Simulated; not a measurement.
Starting geometry of a relaxation of a model of amorphous Si₂₄O₄₈Ir, as a machine-learned potential (CHGNet) left it. It is a model cell: composition and starting density were chosen by hand, and all elements were melted together.

```xyz
73
Lattice="10.3214 0.0000 0.0000 0.0000 10.3214 0.0000 0.0000 0.0000 10.3214" Properties=species:S:1:pos:R:3 pbc="T T T"
Si     0.8953     4.4604    10.0696
Si     2.2134     2.1110     6.2954
Si     1.6009     0.0009     1.5973
Si     4.7943     9.7008     3.3816
Si     3.8584     5.2911    10.0386
Si     7.7143     0.2110     6.2317
Si     3.0377     3.9346     3.7789
Si     7.7102     9.3769     3.4025
Si     4.8539     0.8649     6.0710
Si     2.2125     8.1338     3.2179
Si     2.9521     6.4032     5.5491
Si     7.1463     7.2478     8.7653
Si     0.7114     4.7260     7.1232
Si     5.6458     3.0973     9.7953
Si     0.7277     5.5389     2.4451
Si     6.4886     5.4077     0.9429
Si     9.3429     9.4805     8.4818
Si     4.1086     7.6319     8.1062
Si     0.3038     1.3658     9.8355
Si     8.0742     5.4512     6.3792
Si     4.1317     1.8451     1.8409
Si     8.2736     6.3712     3.4543
Si     6.7546     2.7152     6.9866
Si     1.9277     9.5175     9.1409
O      9.5933     4.8587     6.3922
O      1.6488     6.8854     2.3347
O      2.4892     4.5048     0.1207
O      8.7287     9.5150     6.9959
O      2.1593     9.2783     0.4288
O      3.7251     8.6093     2.8089
O      0.1283     5.2023     0.9649
O      4.6483     2.1284     0.3219
O      8.0369     1.7730     6.6143
O      8.0528    10.3041     4.6857
O      5.5605     2.3464     5.9047
O      2.6216     1.2412     1.8510
O      8.5562     7.9760     3.3328
O      2.2492     7.6546     4.7736
O      5.6843     7.8950     8.4696
O      7.0543     4.2821     6.8293
O      4.0497     7.0221     6.5908
O      6.1103    10.2635     6.6537
O      3.4740     1.2637     6.9193
O      4.1000     3.2279     2.7436
O      3.6180     5.3003     4.5152
O      7.1414     6.2555    10.0296
O      8.2529     8.4351     9.2228
O      6.6847     3.8237     0.5322
O      1.6512     4.3179     3.0092
O      7.9676     0.0803     2.1938
O      1.2829     3.1715     7.1156
O      6.1616     8.8635     3.5597
O      5.0863     0.6624     2.4172
O      3.1904     8.9856     8.2587
O      0.2651     0.7353     1.0197
O      9.3438     0.7103     9.0390
O      2.7009     2.8196     4.9183
O      0.5103     8.8201     8.6312
O      4.2695     0.0495     4.7877
O      7.6546     5.9946     4.9127
O      3.4519     6.6023     9.1828
O      1.6496     0.8263     9.0284
O      1.7828     5.6685     6.3833
O      4.7238     4.2723     9.0952
O      7.2321     5.8057     2.3228
O      7.8853     6.6475     7.4650
O      0.2911     2.9620     9.9103
O      9.7446     5.6771     3.3933
O      0.5864     5.2231     8.6673
O      6.3640     2.3524     8.5444
O      1.2779     9.4567     2.9445
O      4.8519     5.7039     0.9763
Ir     7.9775     9.3439     0.6403
```

Calculation: PBE, scalar-relativistic without spin-orbit coupling (plane waves to 420 eV, PAW). Sampling: the zone centre alone; Fermi-Dirac width 0.02 eV; collinear spin, started from a total moment of 1 μB (at the end a net moment of 3.0 μB). The cell is held.

Cut-offs for bonds: Si-Si 2.60 Å, Si-O 1.98 Å, Si-Ir 2.77 Å, O-O 1.58 Å, O-Ir 2.48 Å, Ir-Ir 3.10 Å. Two cations that share two anions don't count as bonded, nor two that share one unless they lie closer than Si-Si 2.38 Å, Si-Ir 2.70 Å, Ir-Ir 3.02 Å.

### Question
What does the relaxation do?

### Answer
The energy falls by 7 meV/atom in 15 steps, and the largest force component goes from 1.24 to 0.017 eV/Å. Self-consistency was reached. Stress components of up to 2.1 GPa stay. Mean coordination at one set of cut-offs (metal atoms count anions alone where O, N, F or Cl are present): Si 3.96 to 4.00 (Si counts Ir too: the gain is a Si-Ir contact, not a new Si-O bond, and Si2 keeps only three O neighbours), O 2.02 to 2.02, Ir 2.00 to 2.00. A later run seeded with moments kept them.

### Question
How do the atoms move (Å, apart from the cell's own change and a common shift)?

### Answer

```json
[
 {"atom": "O60", "dx": "-0.04", "dy": "-0.42", "dz": "-0.10"},
 {"atom": "O28", "dx": "-0.26", "dy": "0.07", "dz": "0.33"},
 {"atom": "O50", "dx": "0.21", "dy": "-0.37", "dz": "0.01"},
 {"atom": "Ir73", "dx": "0.32", "dy": "-0.22", "dz": "-0.06"},
 {"atom": "O47", "dx": "0.16", "dy": "-0.35", "dz": "0.04"},
 {"atom": "O37", "dx": "-0.09", "dy": "-0.20", "dz": "0.27"},
 {"atom": "Si17", "dx": "-0.06", "dy": "0.16", "dz": "0.27"},
 {"atom": "O46", "dx": "-0.08", "dy": "-0.20", "dz": "-0.20"},
 {"atom": "O56", "dx": "0.11", "dy": "0.26", "dz": "-0.08"},
 {"atom": "O66", "dx": "-0.12", "dy": "0.01", "dz": "-0.22"},
 {"atom": "O34", "dx": "0.02", "dy": "-0.17", "dz": "0.14"},
 {"atom": "Si8", "dx": "0.02", "dy": "-0.16", "dz": "0.15"},
 {"atom": "O58", "dx": "-0.01", "dy": "0.20", "dz": "-0.03"},
 {"atom": "O65", "dx": "0.13", "dy": "-0.06", "dz": "-0.15"},
 {"atom": "Si2", "dx": "-0.17", "dy": "-0.04", "dz": "-0.10"},
 {"atom": "Si22", "dx": "0.01", "dy": "-0.20", "dz": "0.00"},
 {"atom": "O63", "dx": "-0.11", "dy": "0.07", "dz": "-0.14"},
 {"atom": "O62", "dx": "0.12", "dy": "0.12", "dz": "0.06"},
 {"atom": "Si19", "dx": "0.09", "dy": "0.16", "dz": "-0.02"},
 {"atom": "O40", "dx": "-0.05", "dy": "-0.04", "dz": "0.16"},
 {"atom": "O31", "dx": "0.03", "dy": "0.16", "dz": "-0.04"},
 {"atom": "O67", "dx": "0.08", "dy": "0.15", "dz": "0.04"},
 {"atom": "O70", "dx": "-0.13", "dy": "-0.11", "dz": "0.00"},
 {"atom": "O42", "dx": "-0.15", "dy": "0.02", "dz": "-0.06"},
 {"atom": "Si6", "dx": "-0.12", "dy": "-0.03", "dz": "0.10"},
 {"atom": "Si1", "dx": "0.06", "dy": "0.15", "dz": "-0.02"},
 {"atom": "O43", "dx": "-0.14", "dy": "-0.02", "dz": "-0.07"},
 {"atom": "O69", "dx": "0.09", "dy": "0.12", "dz": "-0.03"},
 {"atom": "Si9", "dx": "-0.13", "dy": "0.05", "dz": "-0.05"},
 {"atom": "O59", "dx": "-0.05", "dy": "0.09", "dz": "-0.11"},
 {"atom": "O38", "dx": "0.10", "dy": "0.10", "dz": "0.00"},
 {"atom": "Si20", "dx": "-0.04", "dy": "-0.13", "dz": "-0.02"},
 {"atom": "Si12", "dx": "0.02", "dy": "-0.08", "dz": "-0.11"},
 {"atom": "Si16", "dx": "0.04", "dy": "-0.10", "dz": "-0.09"},
 {"atom": "O33", "dx": "-0.12", "dy": "0.00", "dz": "-0.05"},
 {"atom": "O27", "dx": "0.03", "dy": "0.11", "dz": "0.06"},
 {"atom": "O35", "dx": "-0.12", "dy": "0.05", "dz": "0.01"},
 {"atom": "O30", "dx": "0.00", "dy": "0.10", "dz": "-0.08"},
 {"atom": "O51", "dx": "0.09", "dy": "0.07", "dz": "0.04"},
 {"atom": "O55", "dx": "0.04", "dy": "0.12", "dz": "-0.02"},
 {"atom": "O25", "dx": "-0.04", "dy": "-0.08", "dz": "0.08"},
 {"atom": "O61", "dx": "0.08", "dy": "0.07", "dz": "0.06"},
 {"atom": "O48", "dx": "-0.02", "dy": "-0.12", "dz": "-0.02"},
 {"atom": "O53", "dx": "0.09", "dy": "0.04", "dz": "-0.06"},
 {"atom": "Si23", "dx": "-0.11", "dy": "-0.03", "dz": "0.02"},
 {"atom": "O36", "dx": "0.03", "dy": "-0.01", "dz": "0.11"},
 {"atom": "O49", "dx": "0.06", "dy": "0.03", "dz": "-0.08"},
 {"atom": "Si24", "dx": "0.02", "dy": "0.11", "dz": "0.00"},
 {"atom": "O32", "dx": "-0.10", "dy": "0.02", "dz": "0.00"},
 {"atom": "O68", "dx": "0.06", "dy": "-0.08", "dz": "0.00"},
 {"atom": "O57", "dx": "-0.08", "dy": "0.03", "dz": "-0.04"},
 {"atom": "Si14", "dx": "-0.07", "dy": "-0.04", "dz": "-0.02"},
 {"atom": "Si4", "dx": "0.01", "dy": "0.06", "dz": "-0.06"},
 {"atom": "O72", "dx": "0.07", "dy": "-0.04", "dz": "0.03"},
 {"atom": "Si10", "dx": "0.03", "dy": "0.07", "dz": "0.00"},
 {"atom": "Si5", "dx": "0.05", "dy": "0.04", "dz": "0.02"},
 {"atom": "O26", "dx": "0.03", "dy": "0.04", "dz": "0.04"},
 {"atom": "O41", "dx": "-0.04", "dy": "-0.02", "dz": "0.05"},
 {"atom": "Si15", "dx": "0.05", "dy": "0.04", "dz": "-0.02"},
 {"atom": "O39", "dx": "0.05", "dy": "0.03", "dz": "-0.03"},
 {"atom": "O44", "dx": "0.05", "dy": "0.01", "dz": "0.04"},
 {"atom": "Si18", "dx": "0.03", "dy": "0.05", "dz": "0.02"},
 {"atom": "O54", "dx": "0.02", "dy": "0.05", "dz": "0.03"},
 {"atom": "O29", "dx": "-0.01", "dy": "0.06", "dz": "0.00"},
 {"atom": "Si3", "dx": "-0.01", "dy": "0.05", "dz": "0.00"},
 {"atom": "O71", "dx": "-0.03", "dy": "0.03", "dz": "-0.02"},
 {"atom": "Si21", "dx": "0.01", "dy": "0.02", "dz": "0.03"},
 {"atom": "Si11", "dx": "-0.01", "dy": "0.03", "dz": "-0.01"},
 {"atom": "Si13", "dx": "0.02", "dy": "0.03", "dz": "-0.01"},
 {"atom": "O52", "dx": "-0.03", "dy": "0.02", "dz": "0.00"},
 {"atom": "O45", "dx": "0.00", "dy": "0.03", "dz": "0.01"},
 {"atom": "Si7", "dx": "0.01", "dy": "0.02", "dz": "0.00"},
 {"atom": "O64", "dx": "-0.01", "dy": "0.01", "dz": "0.00"}
]
```
